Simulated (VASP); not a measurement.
BN: transverse stress against strain

BN (zinc blende, F-43m, 5.869 Å³/atom and stress up to 0.28 GPa in the relaxed cell, cube axes along x, y and z) under an equal strain ε along x and y, with z held. PBEsol in VASP (plane waves, PAW), 600 eV, 14×14×14 Γ-centred mesh, Gaussian smearing 0.05 eV; ions are relaxed, or left where forces stay under 0.02 eV/Å, within the symmetry of each cell. Stress is positive for a compressed cell.

Here s stands for strain and y for stress zz.

| strain (%) | stress zz (GPa) |
|---|---|
| -1.50 | 5.62 |
| -1.00 | 3.56 |
| -0.50 | 1.60 |
| 0.00 | -0.28 |
| 0.50 | -2.08 |
| 1.00 | -3.79 |
| 1.50 | -5.43 |
| 3.00 | ? |

### Question
Fit y against s with a straight line, and predict the withheld value at s = 3.00.

### Answer
Means: s 0, y -0.114. About the means, the sum of products is -25.765 and the sum of squares of s is 7.0000; the slope is their ratio. Least squares gives y = -0.114 - 3.6807·s. Residuals (row less fit): 0.213, -0.007, -0.126, -0.166, -0.126, 0.005, 0.205; standard error 0.171 (degrees of freedom: 5). The slope gives the elastic constant 2C12 = 368 ± 6 GPa (± standard error of the fit, which holds the terms cut off). At the withheld row, y = -0.114 - 3.6807 × 3.0 = -11.156 GPa. The calculation gives -9.91 GPa, 1.246 GPa above the prediction (8.0 % of the range of y, the withheld value included). The row lies outside the fitted rows, so this is an extrapolation. From the scatter of the fitted rows alone, a prediction at this place has a standard error of 0.267 GPa, so the miss is 4.7 times that.

A polynomial of degree 2 through the 12 other runs of the series gives -9.84 there, so most of the miss is curvature that the fit leaves out. Rows are the converged runs of the series near zero and its far end, less any whose ions stayed unrelaxed beside relaxed ones; series whose fitted rows scatter by over a few per cent of the range, as at a crossing or softening among them, aren't shown in this form. Most that stay on the fit to the last digits aren't either.
